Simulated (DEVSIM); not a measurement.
System: Pt/Ta2O5/p-Si capacitor, at 400 K.

```
layer (left to right)  material  thickness (nm)  Na (cm⁻³)
---------------------  --------  --------------  ---------
1                         Ta2O5            4.50          -
2                            Si            6500     1.6e16
```

Metal gate on the left, work function 5.6 eV. Fixed charge at the semiconductor interface 0 cm⁻² (in units of +e); interface traps 3.2e10 cm⁻² eV⁻¹, uniform in energy, neutral level at 0.5 of the gap above the valence band.

The device is made up for the run: typed textbook-type constants, with dimensions and the other settings drawn at random. Values at 300 K; Nc and Nv go as T^1.5, mobilities as T to minus their exponent, the gap by Varshni's rule with the affinity fixed.

```csv
parameter,Ta2O5,Si
gap (eV),4.4,1.124
affinity (eV),3.3,4.05
permittivity,24,11.7
Nc (cm⁻³),-,2.86e19
Nv (cm⁻³),-,3.1e19
Varshni α (eV/K),-,0.000473
Varshni β (K),-,636
```

Simulated with DEVSIM: 1D Poisson equation in equilibrium, Boltzmann statistics, complete ionisation; no quantum confinement or tunnelling. Metal contacts follow the ideal Schottky-Mott rule: no Fermi-level pinning, no interface dipoles.

Question: Tabulate band edges, carrier densities and field at 1.1 V on the gate.

Answer: Energies count from the Fermi level of the right contact; mesh points crowd at the junctions.

| x (μm) | Ec (eV) | Ev (eV) | n (cm⁻³) | p (cm⁻³) | field (V/cm) |
|---|---|---|---|---|---|
| 0.000 | 1.200 | -3.200 | < 1e2 | < 1e2 | 20000 |
| 0.001161 | 1.202 | -3.198 | < 1e2 | < 1e2 | 20000 |
| 0.002751 | 1.206 | -3.195 | < 1e2 | < 1e2 | 20000 |
| 0.004099 | 1.208 | -3.192 | < 1e2 | < 1e2 | 20000 |
| 0.005785 | 0.464 | -0.632 | 6.3e13 | 5.1e11 | 40000 |
| 0.008856 | 0.476 | -0.620 | 4.4e13 | 7.3e11 | 39000 |
| 0.01578 | 0.503 | -0.594 | 2.0e13 | 1.6e12 | 37000 |
| 0.04014 | 0.587 | -0.510 | 1.8e12 | 1.8e13 | 31000 |
| 0.08634 | 0.706 | -0.391 | 5.7e10 | 5.7e14 | 20000 |
| 0.1905 | 0.809 | -0.287 | 2.8e9 | 1.1e16 | 2900 |
| 0.4256 | 0.821 | -0.276 | 2.0e9 | 1.6e16 | ≈ 0 |
| 1.252 | 0.821 | -0.276 | 2.0e9 | 1.6e16 | ≈ 0 |
| 2.820 | 0.821 | -0.276 | 2.0e9 | 1.6e16 | ≈ 0 |
| 4.798 | 0.821 | -0.276 | 2.0e9 | 1.6e16 | ≈ 0 |
| 5.928 | 0.821 | -0.276 | 2.0e9 | 1.6e16 | ≈ 0 |
| 6.250 | 0.821 | -0.276 | 2.0e9 | 1.6e16 | ≈ 0 |
| 6.392 | 0.821 | -0.276 | 2.0e9 | 1.6e16 | ≈ 0 |
| 6.455 | 0.821 | -0.276 | 2.0e9 | 1.6e16 | ≈ 0 |
| 6.489 | 0.821 | -0.276 | 2.0e9 | 1.6e16 | ≈ 0 |
| 6.498 | 0.821 | -0.276 | 2.0e9 | 1.6e16 | ≈ 0 |
| 6.502 | 0.821 | -0.276 | 2.0e9 | 1.6e16 | ≈ 0 |
| 6.505 | 0.821 | -0.276 | 2.0e9 | 1.6e16 | ≈ 0 |
